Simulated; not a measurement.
**How the band gap of BeSnN₂ (model structure, started from the GaCuO2 type, R-3m, No. 166, 4 atoms in the cell) moves with the method**

No measured value is used here.

```json
[
 {"level (code)": "LDA", "value (eV)": "1.38"},
 {"level (code)": "PBE+SOC", "value (eV)": "1.40 (indirect)"},
 {"level (code)": "PBEsol+SOC", "value (eV)": "1.33 (indirect)"},
 {"level (code)": "r²SCAN+SOC", "value (eV)": "1.80 (indirect)"},
 {"level (code)": "HSE06", "value (eV)": "2.42"},
 {"level (code)": "G0W0@HSE06+SOC", "value (eV)": "2.87"},
 {"level (code)": "G0W0@PBEsol+SOC", "value (eV)": "2.33"}
]
```

Computed values are for a static lattice. Levels without +SOC have no spin–orbit coupling; where heavier elements are present it shifts gaps, mostly down, and can invert bands.  LDA, PBE+SOC, PBEsol+SOC, r²SCAN+SOC: the gap is read on the k mesh or supercell of the run alone and can be too large. HSE06: the gap is likewise read on the k mesh of the run and can be too large. G0W0@HSE06+SOC, G0W0@PBEsol+SOC: filled d or f shells below the valence bands can shift G0W0 gaps through exchange with them, which wasn't tested here. G0W0@HSE06+SOC: GW on a hybrid start was not checked against another program. G0W0@HSE06+SOC, G0W0@PBEsol+SOC: spin–orbit coupling enters as the shift of the gap found with a semilocal functional. Values are at the PBEsol cell. Cutoffs and k meshes differ between the levels. The program's density-functional and Hartree–Fock values are scalar-relativistic unless marked +SOC, with PAW data made under PBE.

A model structure was made by putting elements into a prototype or built by hand; it is no filed structure, need not be a known phase, and can be a saddle point held by its symmetry.

The program is a quantum-chemistry and plane-wave code.
